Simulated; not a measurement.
BaZrO3 under a change: uniaxial strain ε_zz = +3.00 %

Base system: BaZrO$_{3}$ in the cubic perovskite structure (space group Pm-3m, No. 221; a = 4.1806 Å). Axes: x, y, z lie along the cube axes.

It is then changed as follows: uniaxial strain ε_zz = +3.00 %, all other strain components held at zero, atoms relaxed at fixed cell.

All numbers come from an electronic-structure code, PBEsol, PAW, cutoff 420 eV, spin-orbit coupling left out. Settings: 8×8×8 k-points, 0.05 eV Fermi–Dirac smearing.

The volume per atom increases by 0.44 Å³ (14.61 Å³ → 15.05 Å³) and the shortest interatomic distance is still 2.090 Å. The energy grows by 12 meV/atom and the pressure (mean of the normal stresses, compression positive) shrinks by 4.296 GPa to -4.30 GPa. The band gap falls by 0.139 eV, from 3.17 eV to 3.04 eV (an upper bound: an edge found on the path is not a true extremum; the base alone) and the stress (xx, yy, zz, yz, xz, xy; compression positive) comes out as (-2.31, -2.31, -8.28, 0.00, 0.00, 0.00) GPa.

Final structure:

```
CELL_PARAMETERS angstrom
      4.18064     0.00000     0.00000
      0.00000     4.18064     0.00000
      0.00000     0.00000     4.30606
ATOMIC_POSITIONS crystal
  Ba 0.00000 0.00000 0.00000
  Zr 0.50000 0.50000 0.50000
  O  0.50000 0.00000 0.50000
  O  0.00000 0.50000 0.50000
  O  0.50000 0.50000 0.00000
```

No phonon test of stability was made.
